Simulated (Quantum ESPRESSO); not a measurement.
## Equation of state of AlB2-type TiB2 (space group 191): energy against volume (Quantum ESPRESSO, LDA)

```
CELL_PARAMETERS angstrom
      2.91215     0.00000     0.00000
     -1.45608     2.52200     0.00000
      0.00000     0.00000     3.10438
ATOMIC_POSITIONS crystal
  Ti 0.00000 0.00000 0.00000
  B  0.66667 0.33333 0.50000
  B  0.33333 0.66667 0.50000
```

Computed with LDA (PZ), GBRV 1.5 ultrasoft (LDA) pseudopotentials (plane waves; Quantum ESPRESSO). Settings: ecutwfc = 65 Ry; ecutrho = 520 Ry; occupations = smearing; smearing = fd; degauss = 0.0036749 Ry; potentials = {Ti: ti_lda_v1.4.uspp.F.UPF, B: b_lda_v1.4.uspp.F.UPF}; K_POINTS = automatic 23 23 18 0 0 0; conv_thr = 1e-10 Ry; mixing_beta = 0.3. The cell above is the first row's. The rows scale it uniformly. In all rows fractional positions and the k mesh are held. E is the free energy at the stated smearing, counted from the lowest row.

```
V (Å^3/atom)  E (meV/atom)
------------  ------------
7.600                44.13
7.765                22.47
7.930                 8.36
8.096                 1.07
8.261                 0.00
8.426                 4.57
8.591                14.24
8.756                28.56
8.922                    ?
```

Question: Fit E against V with the third-order Birch-Murnaghan form, a cubic in V^(-2/3), and predict the withheld value at V = 8.922.

Answer: With u = V^(-2/3) - 0.247, the rows have u = 0.011697, 0.008019, 0.004469, 0.001020, -0.002294, -0.005499, -0.008601, -0.011606. Least squares gives E = 0.107 + 657.67·u + 266692·u² - 101740·u³. Residuals (row less fit): 0.004, -0.008, -0.003, 0.015, -0.003, -0.002, -0.004, 0.004; standard error 0.009 (degrees of freedom: 4). Its minimum lies at u = -0.001232, so V0 = (0.245768)^(-3/2) = 8.208. There d²E/du² = 534100 and d³E/du³ = -610400, so B0 = (4/9) × 8.208^(-7/3) × 534100 × 0.160218 = 280 GPa (the last factor turns the table's units into GPa), and B0' = 4 + (2/3) × 0.245768 × (-610400)/534100 = 3.8. The program's pressures in the fitted runs (not shown) pass through zero at V = 8.20, 0.05 % from this V0. At the withheld row, u = -0.014534, so E = 0.107 + 657.67 × (-0.014534) + 266692 × (-0.014534)² - 101740 × (-0.014534)³ = 47.196 meV/atom. The calculation gives 47.08 meV/atom, 0.116 meV/atom below the prediction (0.2 % of the range of E in the table). The row lies outside the fitted rows, so this is an extrapolation. From the scatter of the fitted rows alone, a prediction at this place has a standard error of 0.023 meV/atom, so the miss is 5.1 times that.

Carrying the step between the two nearest rows on in a straight line would have given 42.97, off by 4.11; series whose last step already gives the withheld value aren't shown. The scan was laid around a cell of about the measured size, scaled by a guess for this functional; axis ratios and inner coordinates come from that cell. The runs keep the symmetry of the cell, so they don't test it for distortions. Spin polarisation is off. The shape of the cell and the inner coordinates aren't relaxed, so V0 and B0 belong to this uniform scaling; a relaxed crystal lies no higher in energy and is usually softer. Cutoffs and mesh are single choices, not tested for convergence of this quantity. Series with a scatter that would blur these digits, or in which a gap closes, are not shown. Nor are scans whose minimum lies at an end fitted in this form.

Terms beyond the fitted order, or numerical noise in single rows, can give a miss of this size; the table doesn't tell which.
